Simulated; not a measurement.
Input and output of a self-consistent single point for a (110) slab of MgF2 (cut from a parent of space group no. 136; 12 atoms in the cell) (unnamed code).

Method: PBE, PAW files (plane waves; the unnamed code).

The change in words: lattice scaled in the plane by 1.03; basis.ecutwfc: 30.9 Ry → 18.4 Ry. Reference geometry:
```xyz
12
Lattice="3.0130 0.0000 0.0000 0.0000 6.4525 0.0000 0.0000 0.0000 19.8361" Properties=species:S:1:pos:R:3 pbc="T T T"
Mg     1.5065     2.7653     8.2863
Mg     0.0000     5.9916     8.2863
Mg     1.5065     5.9916    11.5498
Mg     0.0000     2.7653    11.5498
F      0.0000     2.7653     7.0000
F      0.0000     2.7653     9.5726
F      1.5065     4.7199     8.2863
F      1.5065     0.8108     8.2863
F      0.0000     5.9916    10.2634
F      0.0000     5.9916    12.8361
F      1.5065     1.4937    11.5498
F      1.5065     4.0370    11.5498
```

Reference input (self-consistent single point, DFT, PBE, plane waves, PAW files): basis.ecutwfc = 30.9 Ry; kpoints.mp_grid.grid = 7 4 1; hamiltonian.xc = pbe; hamiltonian.pseudopotentials = {kind: paw} (the program's default PAW files); scf.occupations.method = cold; scf.occupations.width = 0.0073 Ry. This run's input differs from it in these lines:

Unnamed-code input:
```diff
@@ -2,4 +2,4 @@
   lattice:
-    - [3.013035, 0.000000, 0.000000]
-    - [0.000000, 6.452472, 0.000000]
+    - [3.103426, 0.000000, 0.000000]
+    - [0.000000, 6.646046, 0.000000]
     - [0.000000, 0.000000, 19.836100]
@@ -19,3 +19,3 @@
 basis:
-  ecutwfc: 30.9 Ry
+  ecutwfc: 18.4 Ry
 kpoints:
```

Output (repeated stretches shortened):

```
SCF iter   1: F=—  HF=-14167.763556 eV  |F-HF|=—  |Δ(HF+E_count)|=         —  Δρ=5.61e-2  dr2=1.44e1  ethr=3.10e-3  ⟨swp⟩=8.5  Hψ=3235  notcnv=0  defer=5
all-band conjugate gradients solve this SCF's bands
preconditioner: auto → Resta (q_TF=auto, 2.143 Å⁻¹)
SCF iter   2: F=—  HF=-14163.438717 eV  |F-HF|=—  |Δ(HF+E_count)|=    4.32e0  S|Δr|=    0.00e0  Δρ=3.31e-2  dr2=1.54e0  ethr=3.10e-3  ⟨swp⟩=2.9  Hψ=1323  notcnv=0  defer=78
   [... lines left out ...]
SCF iter   7: F=—  HF=-14162.949771 eV  |F-HF|=—  |Δ(HF+E_count)|=   5.89e-4  S|Δr|=    0.00e0  Δρ=4.88e-5  dr2=5.20e-6  ethr=5.24e-8  ⟨swp⟩=2.0  Hψ=1223  notcnv=0  defer=77
SCF iter   8: F=—  HF=-14162.949773 eV  |F-HF|=—  |Δ(HF+E_count)|=   1.57e-6  S|Δr|=    0.00e0  Δρ=1.45e-5  dr2=3.75e-7  ethr=5.42e-9  ⟨swp⟩=2.0  Hψ=992  notcnv=0  defer=77
SCF iter   9: F=-14162.949773 eV  HF=-14162.949773 eV  |F-HF|=3.09e-9  |Δ(HF+E_count)|=   1.91e-7  S|Δr|=    0.00e0  Δρ=4.07e-6  dr2=3.57e-8  ethr=1.04e-10  ⟨swp⟩=17.9  Hψ=3997  notcnv=0
SCF 1 converged in 9 iterations: F = -14162.949773 eV  dr2 = 3.57e-8
Stability not checked (fill_not_monotonic)
Free energy (F): -14162.949773 eV
Internal energy: -14162.949773 eV  (E = F + TS)
E sigma→0 (E₀):  -14162.949773 eV
Fermi energy:    -1.874744 eV
--- Forces (eV/Å), atoms counted from 1 ---
  atom   1  Mg    -0.00000000     0.00000000    -1.49537707
  atom   2  Mg     0.00000000    -0.00000000     0.95590870
  atom   3  Mg     0.00000000     0.00000000     1.49537707
  atom   4  Mg    -0.00000000    -0.00000000    -0.95590870
  atom   5  F     -0.00000000     0.00000000     0.81029577
   [... lines left out ...]
  atom  12  F      0.00000000    -0.77361327     0.36471034
--- Stress (GPa, compression-positive) ---
       -1.715509      -0.000000       0.000000
       -0.000000      -1.000962      -0.000000
        0.000000      -0.000000      -0.433750
  P = ⅓ Tr σ = -1.0501 GPa (-10.501 kbar)
  The stress holds the Pulay correction. Without it, at fixed plane waves, as pw.x and ABINIT print it: P = -34.3203 GPa
```

The run converged in 9 iterations. Against the reference run the free energy goes up by 1.43 eV/atom, the largest force moves little (1.491 to 1.495 eV/Å) and the gap on the mesh goes from 5.138 to 4.829 eV.

The starting cell comes from a database of computed structures (which also holds hypothetical and non-ambient phases and stackings), without a prior relaxation at this level. The slab is cut from that crystal, and its faces are unrelaxed. Its lattice was rescaled in the plane by a random factor within 2.5 % of one. For this run, on top of that: lattice scaled in the plane by 1.03. Spin polarisation is off, though cut faces can carry moments; a gap of a slab can lie between surface states. Forces in this geometry exceed 1 eV/Å. The cutoff lies below the one recommended for these files.
